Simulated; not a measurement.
**Amorphous Hf18O39Al2**

A CHGNet melt-quench gave the starting glass, which DFT then relaxed. O atoms were pushed apart under 1.9 Å during the dynamics, to hinder bonds among them. The hot cell started wider than the set density and was brought back towards it in steps. It is the lowest in DFT energy of 2 quenches. It is a model cell: composition and starting density were chosen by hand, and all elements were melted together. No dispersion term was used.

Methods: PBE, scalar-relativistic without spin-orbit coupling; r2SCAN, scalar-relativistic without spin-orbit coupling; HSE06, scalar-relativistic without spin-orbit coupling. Geometry, pressure, stress and energy are those of the PBE run. Its sampling: a 2×2×2 Γ-centred mesh; Fermi-Dirac width 0.02 eV; no spin polarisation. Other functionals are single points at the zone centre (r2SCAN at 500 eV; exact exchange cut at the cell's faces), also without spin polarisation. At PBE the levels at the filled edge of the gap are localised (band-tail or defect states).

| Quantity | Result |
|---|---|
| Number of atoms in the cell | 59 |
| Density (held, not predicted) | 8.56 g/cm³ |
| Volume per atom | 12.79 Å³ |
| Pressure on a 2×2×2 Γ-centred mesh | -1.07 GPa |
| Largest force and stress component on that mesh (the relaxation ran on the zone centre alone) | 0.13 eV/Å and 2.0 GPa |
| Energy relative to HfO2 (P2_1/c) + corundum (lowest mix at this level among the phases computed, not always the ambient ones) | 189 meV/atom |
| Level gap on a 2×2×2 Γ-centred mesh (PBE) | 3.77 eV |
| Level gap at the zone centre (PBE) | 3.93 eV |
| Level gap at the zone centre (r2SCAN) | 4.40 eV |
| Level gap at the zone centre (HSE06) | 5.52 eV |

Neighbours within Hf-Hf 3.34 Å, Hf-O 2.68 Å, Hf-Al 3.00 Å, O-O 1.58 Å, O-Al 2.24 Å, Al-Al 2.66 Å count as bonded. Two cations that share two anions don't count as bonded, nor two that share one unless they lie closer than Hf-Hf 3.25 Å, Hf-Al 2.92 Å, Al-Al 2.59 Å.

- Mean coordination of Hf by anions: 6.44 (12 with 6, 4 with 7, 2 with 8)
- Mean coordination of O: 3.21 (2 with 2, 27 with 3, 10 with 4)
- Mean coordination of Al by anions: 4.50 (1 with 4, 1 with 5)
- Mean Hf-O bond: 2.158 Å (spread 0.118 Å, 116 counted)
- Mean O-Al bond: 1.840 Å (spread 0.075 Å, 9 counted)

Its density started from a set value of 8.56 g/cm³. The quench (nominally 380 K/ps over its main leg) was far faster than any real one, so the model tends to hold more defects than a real film. One small periodic cell is one sample of the glass; other quenches scatter about these values. The volume was held where the preparation left it, at a PBE pressure of -1.1 GPa (tension). Stress components on the final sampling reach 2.0 GPa. On a 2×2×2 Γ-centred mesh force components of up to 0.13 eV/Å stay, since the relaxation ran on the zone centre alone.
